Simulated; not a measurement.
Base system: ZnO in the wurtzite structure (space group P6_3mc, No. 186).

```yaml
crystal:
  lattice:
    - [3.27991, 0.00000, 0.00000]
    - [-1.63996, 2.84049, 0.00000]
    - [0.00000, 0.00000, 5.29408]
  atoms:
    - { symbol: Zn, position: [0.66667, 0.33333, 0.00214] }
    - { symbol: Zn, position: [0.33333, 0.66667, 0.50214] }
    - { symbol: O, position: [0.66667, 0.33333, 0.62306] }
    - { symbol: O, position: [0.33333, 0.66667, 0.12306] }
```

Cartesian axes are those of the cell as printed.

Method: PBE, PAW, cutoff 420 eV, without spin-orbit coupling, earlier PAW set.

Before the change:

The band gap is 0.74 eV, the valence-band top at Γ is 0.00, 0.00, -0.08 eV and the shortest interatomic distance comes out as 1.999 Å.

Now apply this change: a free-standing slab of 1 layer (4 atoms, 4 a layer) is cut normal to the y axis, with 15 Å of vacuum and the in-plane cell held at bulk.

Question: How does this affect the band gap?

Answer: The band gap rises by 1.03 eV, from 0.74 eV to 1.77 eV.

Question: Estimate the effect on the valence-band top at Γ.

Answer: The valence-band top at Γ (three highest levels, from the VBM) changes from 0.00, 0.00, -0.08 eV to 0.00, 0.00, -1.43 eV.

Question: Estimate the effect on the shortest interatomic distance.

Answer: The shortest interatomic distance decreases by 0.126 Å, from 1.999 Å to 1.873 Å.

Question: What does the calculation give for the gap character after the change?

Answer: The gap character amounts to direct at Γ.

No phonon test of stability was made. k-point labels follow each cell's own Brillouin zone.
